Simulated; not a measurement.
Consider the following.

```
CELL_PARAMETERS angstrom
      3.91032     0.00000     0.00000
      0.00000     3.91032     0.00000
      0.00000     0.00000     3.96987
ATOMIC_POSITIONS crystal
  Ba 0.50000 0.50000 0.50000
  Ti 0.00000 0.00000 0.00000
  O  0.50000 0.00000 0.00000
  O  0.00000 0.50000 0.00000
  O  0.00000 0.00000 0.50000
```

The numbers are results of PBEsol with spin-orbit coupling, rigid bands (plane waves, PAW), not measurements. Condition of this run: biaxial strain xx = yy = -1.5 %, z clamped with spin-orbit coupling. Geometry: cell and atoms relaxed with PBEsol, then loaded as said.

Task: What conductivity effective mass do dilute holes have at 300 K?

Result: 1.29 (x), 1.29 (y), 3.2 (z) mₑ.

Task: What conductivity effective mass do dilute electrons have at 300 K?

Result: 0.76 (x), 0.76 (y), 0.53 (z) mₑ.

Task: And the band gap?

Result: 1.83 eV at this level; semilocal functionals usually fall short of the measured gap.

Rigid bands, one relaxation time for all states, no polarons.

BaTiO3 under load (space group P4/mmm) is not the form stable at room temperature and pressure; it is a metastable, high-pressure, high- or low-temperature or hypothetical form.
